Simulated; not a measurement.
Starting structure for a constructed model of the (110) surface of bcc Mo, a cell of two sites (a+b, b-a) layer of N, one a cell, on the site that continues the host's stacking (bottom of the slab: a bare face, its two planes held).

```xyz
13
Lattice="1.8249 2.5808 0.0000 -3.6498 2.5808 0.0000 0.0000 0.0000 29.0000" Properties=species:S:1:pos:R:3 pbc="T T T"
Mo     0.9124     1.2904     8.0293
Mo    -1.8249     1.2904     8.0293
Mo     0.0000     0.0000    10.2644
Mo    -0.9124     2.5808    10.2644
Mo     0.9124     1.2904    12.4994
Mo    -1.8249     1.2904    12.4994
Mo     0.0000     0.0000    14.7345
Mo    -0.9124     2.5808    14.7345
Mo     0.9124     1.2904    16.9695
Mo    -1.8249     1.2904    16.9695
Mo     0.0000     0.0000    19.2045
Mo    -0.9124     2.5808    19.2045
N      0.9124     1.2904    20.9707
```

Level of theory: PBE (plane waves to 420 eV, PAW).

Model: 13-atom slab, 12.9 Å thick at the start with caps and adatoms (thin: gaps and levels are the slab's own), 12x9x1 mesh, Fermi-Dirac 0.1 eV, dipole correction, 4 atoms held, the rest relaxed; symmetry of the start imposed; no spin, no spin-orbit, no U. Held atoms (counted from 1): 1, 2, 3, 4.

### Question
Which atoms move most when this structure relaxes, how far, and what energy is gained?

### Answer
the energy falls by 2.42 eV. It is one candidate, not shown to be the stable structure of the face. Moves over a fifth of the largest (Å, atoms counted from 1):

| atom | Δx | Δy | Δz |
|---|---|---|---|
| N13 | 0.00 | 0.00 | -0.64 |

Path of the relaxation:

```
step  E − E_final (eV)  largest force component (eV/Å)
----  ----------------  ------------------------------
1                2.421                           5.283
2                1.010                           4.344
3                0.153                           1.458
4                0.027                           0.431
5                0.001                           0.081
6                0.000                           0.028
7                0.000                           0.006
```
